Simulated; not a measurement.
The band gap in a series of structures.

Cell A: B2CO (P-4m2), 4 atoms in the cell; this is a structure built by hand that this text hasn't matched to a measured one, k-point mesh 12×12×10 on the run's own vectors.
```
B2CO
1.0
    2.66012     0.00000     0.00000
    0.00000     2.66012     0.00000
    0.00000     0.00000     3.68064
B C O
2 1 1
Direct
  0.00000   0.50000   0.22763
  0.50000   0.00000   0.77237
  0.00000   0.00000   0.00000
  0.50000   0.50000   0.50000
```

Cell B: B2CO (chalcopyrite, I-42d), 8 atoms in the cell; this is a structure built by hand that this text hasn't matched to a measured one, k-point mesh 10×10×10 on the run's own vectors.
```xyz
8
Lattice="3.7248 0.0000 0.0000 0.0000 3.7248 0.0000 -1.8624 -1.8624 3.7511" Properties=species:S:1:pos:R:3 pbc="T T T"
C      0.0000     0.0000     0.0000
C      0.0000     1.8624     1.8755
O      1.8624     1.8624     0.0000
O      1.8624     0.0000     1.8755
B      0.8519     0.9312     0.9378
B      2.8729     2.7936     0.9378
B     -0.9312     1.0105     2.8133
B      0.9312    -1.0105     2.8133
```

Plane-wave PAW calculations with the program, its default PAW set, cutoff 420 eV, 500 eV for r2SCAN. The structures are at rest with PBE; other levels are single points on them. HSE06 runs on coarser k-point meshes, its gaps mended by the PBE difference between the two meshes. Neutral cells; Fermi-Dirac smearing of at most 0.05 eV in the solids, energies taken to zero width. The lattices are those relaxed with PBE, so at other levels the solids can be strained, which adds to the spread. Cells are local rest points, mostly with their start's symmetry. A dispersion term ran beside these levels; it doesn't touch the electrons. Gaps are highest filled to lowest empty Kohn-Sham level on the run's k-point mesh, states of defects and surfaces included; edges off the mesh make the true gap smaller, and under 0.08 eV counts as none.

Predict the band gap (eV) of each cell with r2SCAN.


```json
[
 {"system": "A", "r2SCAN": "2.18 (indirect)"},
 {"system": "B", "r2SCAN": "3.48 (indirect)"}
]
```

With r2SCAN the value of B exceeds that of A by 1.3 eV.

How do the other levels compare?


| cell | PBE | HSE06 |
|---|---|---|
| A | 1.67 (indirect) | 2.86 |
| B | 2.95 (indirect) | 4.22 |

With PBE the value of B exceeds that of A by 1.28 eV. With HSE06 the value of B exceeds that of A by 1.36 eV.
